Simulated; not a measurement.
Start from WO3 (space group P4/nmm, No. 129; a = 5.343 Å, c = 4.015 Å).

The values are results of PBE, no spin-orbit coupling, not measurements.

Base values:

| Item | Result |
|---|---|
| Smallest direct gap | 0.62 eV |

Modification: every lattice vector is stretched by 1.72 %, atoms relaxed at fixed cell.

Problem. How does this affect the mean gap deformation potential ΔEg/Δln V, smallest direct gap, largest internal atomic displacement and energy relative to the base?

Solution. The mean gap deformation potential ΔEg/Δln V comes out as -1.0 eV; the smallest direct gap shrinks by 0.05 eV to 0.57 eV; the largest internal atomic displacement comes out as 0.054 Å; the energy goes up by 18 meV/atom.

With W present, leaving out spin-orbit coupling can change the band edges. The cells carry an imposed strain or load. No phonon test of stability was made.
